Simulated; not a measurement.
## Li: response to strain

The reference is Li in the bcc (W type) structure (space group Im-3m, No. 229; a = 3.435 Å; relaxed with 0.1 eV smearing). Axes: x, y, z lie along the cube axes.

Strains are applied to the cell and any free atomic positions relax.

Method: PBE, PAW, cutoff 420 eV, without spin-orbit coupling.

Notes on the quantities. energy relative to the base: free energy F.

| change | energy relative to the base | volume per atom |
|---|---|---|
| base | 0 meV/atom | 20.27 Å³ |
| tensor shear ε_xy = +1.14 % | +0.4 meV/atom | 20.27 Å³ |
| tensor shear ε_xy = +1.43 % | +0.6 meV/atom | 20.26 Å³ |
| tensor shear ε_xy = +0.29 % | 0.0 meV/atom | 20.27 Å³ |
| tensor shear ε_xy = +0.86 % | +0.2 meV/atom | 20.27 Å³ |
| tensor shear ε_xy = +0.57 % | +0.1 meV/atom | 20.27 Å³ |
| tensor shear ε_xy = +1.71 % | +0.8 meV/atom | 20.26 Å³ |
| tensor shear ε_xy = +2.00 % | +1.1 meV/atom | 20.26 Å³ |

Whether these cells are dynamically stable was not tested.
